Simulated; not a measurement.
The parent structure is PbTe in the rock salt structure (space group Fm-3m, No. 225).

```
PbTe
1.0
    0.00000     3.28470     3.28470
    3.28470     0.00000     3.28470
    3.28470     3.28470     0.00000
Te Pb
1 1
Cartesian
  0.00000   0.00000   0.00000
  3.28470   3.28470   3.28470
```

The other end (x = 1) is PbS in the rock salt structure (space group Fm-3m, No. 225): 27.12 Å³/atom, gap 0.50 eV.

Computed with PBE, PAW, 420 eV (no spin-orbit coupling), earlier PAW set.

S replaces a fraction x of Te; each row is one arrangement (x, atoms in the cell, starting space group or random), fully relaxed.

One change was made to it. Results:

```tsv
quantity	base	after
gap character (in this cell's own zone, which can be folded)	–	indirect, M₂ → L₂
volume per atom	35.44 Å³	33.16 Å³
mixing energy	–	+22 meV/atom
```

Q: What was done to the base?
A. x(S) = 0.75, 8 atoms, C2/m
B. x(S) = 0.75, 8 atoms, R-3m
C. x(S) = 0.5, 8 atoms, C2/m
D. x(S) = 0.25, 8 atoms, C2/m
E. x(S) = 0.75, 8 atoms, I4/mmm

A: D, x(S) = 0.25, 8 atoms, C2/m. For comparison, the mixing energy in the other runs: x(S) = 0.75, 8 atoms, C2/m gives +27 meV/atom; x(S) = 0.75, 8 atoms, I4/mmm gives +55 meV/atom; x(S) = 0.5, 8 atoms, C2/m gives +37 meV/atom; x(S) = 0.75, 8 atoms, R-3m gives +17 meV/atom.

These are small ordered cells, not random alloys; other orderings at the same x differ. With Pb and Te present, leaving out spin-orbit coupling can change the band edges. No phonon test of stability was made. Labels are those of the standard path for the cell's own space group.
